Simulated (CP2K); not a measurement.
Input and output of a self-consistent single point for LiF (Fm-3m, 2 atoms in the cell) (CP2K).

Method of the run: PBE, GPW, DZVP-MOLOPT-SR-GTH basis, GTH-PBE potentials (GTH_POTENTIALS) (CP2K).

The change in words: lattice scaled by 0.98. Reference geometry:
```
CELL_PARAMETERS angstrom
      2.84964     0.00000     0.00000
      1.42482     2.46786     0.00000
      1.42482     0.82262     2.32672
ATOMIC_POSITIONS crystal
  Li 0.00000 0.00000 0.00000
  F  0.50000 0.50000 0.50000
```

Reference input (self-consistent single point, DFT PBE, GPW, DZVP-MOLOPT-SR-GTH basis, GTH-PBE potentials (GTH_POTENTIALS)): CUTOFF = 550 Ry; REL_CUTOFF = 50 Ry; SMEAR/METHOD = FERMI_DIRAC; ELECTRONIC_TEMPERATURE = 232.09 K; KPOINTS/SCHEME = MONKHORST-PACK 7 7 7; XC_FUNCTIONAL = PBE; Li/BASIS_SET = DZVP-MOLOPT-SR-GTH; Li/POTENTIAL = GTH-PBE-q3; F/BASIS_SET = DZVP-MOLOPT-SR-GTH; F/POTENTIAL = GTH-PBE-q7; METHOD = GPW; EPS_DEFAULT = 1e-10. This run's input differs from it in these lines:

```diff
@@ -63,5 +63,5 @@
     &CELL
-      A 2.84964000 0.00000000 0.00000000
-      B 1.42482000 2.46786100 0.00000000
-      C 1.42482000 0.82262000 2.32672200
+      A 2.79264800 0.00000000 0.00000000
+      B 1.39632400 2.41850400 0.00000000
+      C 1.39632400 0.80616800 2.28018700
       PERIODIC XYZ
@@ -70,3 +70,3 @@
       Li       0.00000000     0.00000000     0.00000000
-      F        2.84964000     1.64524050     1.16336100
+      F        2.79264800     1.61233600     1.14009350
     &END COORD
```

Output, abridged:

```
 SCF WAVEFUNCTION OPTIMIZATION

  Step     Update method      Time    Convergence         Total energy    Change
     1 NoMix/Diag. 0.30E+00      -     0.61795779       -31.9594750021 -3.20E+01
     2 Broy./Diag. 0.30E+00      -     0.05456184       -30.5504737600  1.41E+00
     3 Broy./Diag. 0.30E+00      -     0.04180584       -31.4781025452 -9.28E-01
     4 Broy./Diag. 0.30E+00      -     0.04917867       -31.8476023843 -3.69E-01
     5 Broy./Diag. 0.30E+00      -     0.00695655       -31.8057350790  4.19E-02
     6 Broy./Diag. 0.30E+00      -     0.00055472       -31.8499706935 -4.42E-02
   [... 2 lines left out ...]
     9 Broy./Diag. 0.30E+00      -     0.00013885       -31.8498874438  1.93E-05
    10 Broy./Diag. 0.30E+00      -     0.00002275       -31.8498585543  2.89E-05
    11 Broy./Diag. 0.30E+00      -     0.00000311       -31.8498628492 -4.29E-06
    12 Broy./Diag. 0.30E+00      -     0.00000007       -31.8498626537  1.95E-07
  *** SCF run converged in    12 steps ***

  Overlap energy of the core charge distribution:               0.00000000000001
  Self energy of the core charge distribution:                -70.65956553727510
  Core Hamiltonian energy:                                     18.66861354527245
  Hartree energy:                                              26.76805900492053
  Exchange-correlation energy:                                 -6.62696966664927
  Electronic entropic energy:                                  -0.00000000000000
  Fermi energy:                                                 0.19033868924104

  Total energy:                                               -31.84986265373140
  Total energy (extrapolated to T->0):                        -31.84986265373140

                     Mulliken Population Analysis

   [... lines left out ...]

 STRESS| Analytical stress tensor [bar]
 STRESS|                        x                   y                   z
 STRESS|      x        8.28793211860E+04   2.08430445912E+02   1.47382483634E+02
 STRESS|      y        2.08430445912E+02   8.26387089487E+04   8.50900825443E+01
 STRESS|      z        1.47382483634E+02   8.50900825443E+01   8.25788084188E+04
 STRESS| 1/3 Trace                                             8.26989461845E+04
```

The run converged in 12 iterations. Against the reference run the free energy rises by 12.9 meV/atom, the pressure goes from 2.76 to 8.27 GPa and the gap on the mesh goes from 9.042 to 9.604 eV.

The starting cell has typed, rounded lattice constants, without a prior relaxation at this level. For this run, on top of that: lattice scaled by 0.98. Values carry the incompleteness of an atom-centred basis. With a pressure of about 8 GPa the cell is away from its equilibrium volume at this level.

Cost on one core of a shared machine: roughly 50 s.
